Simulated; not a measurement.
The parent structure is Ru in the hcp (Mg type) structure (space group P6_3/mmc, No. 194; a = 2.722 Å, c = 4.294 Å; relaxed with 0.1 eV smearing). Axes: x lies along a and z along c of the hexagonal cell.

Level of theory: plane-wave PAW DFT at the PBE level (unnamed code 420 eV), no spin-orbit coupling.

Before the change:

```
Quantity                        Result
-----------------------------  -------
Shortest interatomic distance  2.661 Å
```

Modification: tensor shear ε_xz = +0.57 % (engineering shear γ = 0.0114), atoms relaxed at fixed cell.

Q: Estimate the effect on the shortest interatomic distance.

A: The shortest interatomic distance shrinks by 0.013 Å, from 2.661 Å to 2.648 Å.

Q: What does the calculation give for the energy relative to the base after the change?

A: The energy increases by 1.0 meV/atom.

Q: What does the calculation give for the stress after the change?

A: The stress (xx, yy, zz, yz, xz, xy; compression positive) amounts to (0.0, 0.0, 0.1, 0.0, -2.1, 0.0) GPa.

The cells carry an imposed strain or load. Whether these cells are dynamically stable was not tested. The final runs are not spin-polarised.
